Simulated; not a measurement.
## BN, response to strain

Start from BN in the zinc blende structure (space group F-43m, No. 216; a = 3.6097 Å). Axes: x, y, z lie along the cube axes.

Strains are applied to the cell and any free atomic positions relax; under biaxial strain the out-of-plane vector relaxes too.

Level of theory: r2SCAN, PAW, 500 eV (no SOC).

```json
[
 {"change": "base", "band gap": "5.00 eV", "gap character": "indirect, Γ → X", "shortest interatomic distance": "1.563 Å"},
 {"change": "biaxial strain +2.11 %, plane normal [001], relaxed out of plane", "band gap": "4.44 eV", "gap character": "indirect, Γ → M", "shortest interatomic distance": "1.580 Å"},
 {"change": "isotropic strain −5.31 %", "band gap": "5.20 eV", "gap character": "indirect, Γ → X", "shortest interatomic distance": "1.480 Å"},
 {"change": "isotropic strain −2.65 %", "band gap": "5.10 eV", "gap character": "indirect, Γ → X", "shortest interatomic distance": "1.522 Å"},
 {"change": "isotropic strain −1.87 %", "band gap": "5.07 eV", "gap character": "indirect, Γ → X", "shortest interatomic distance": "1.534 Å"},
 {"change": "isotropic strain −1.26 %", "band gap": "5.05 eV", "gap character": "indirect, Γ → X", "shortest interatomic distance": "1.543 Å"},
 {"change": "uniaxial strain ε_xx = −0.67 %", "band gap": "4.89 eV", "gap character": "indirect, Γ → M", "shortest interatomic distance": "(withheld)"},
 {"change": "uniaxial strain ε_yy = −2.55 %", "band gap": "(withheld)", "gap character": "indirect, Γ → M", "shortest interatomic distance": "(withheld)"},
 {"change": "uniaxial strain ε_yy = −1.64 %", "band gap": "(withheld)", "gap character": "indirect, Γ → M", "shortest interatomic distance": "1.555 Å"},
 {"change": "tensor shear ε_xy = +0.82 %", "band gap": "4.95 eV", "gap character": "indirect, Γ → X", "shortest interatomic distance": "1.555 Å"}
]
```

Q: Complete the table.

A: 
- uniaxial strain ε_xx = −0.67 %, shortest interatomic distance: 1.560 Å
- uniaxial strain ε_yy = −2.55 %, band gap: 4.56 eV
- uniaxial strain ε_yy = −2.55 %, shortest interatomic distance: 1.550 Å
- uniaxial strain ε_yy = −1.64 %, band gap: 4.72 eV

Stability against distortions was not tested. k-point labels follow each cell's own Brillouin zone.
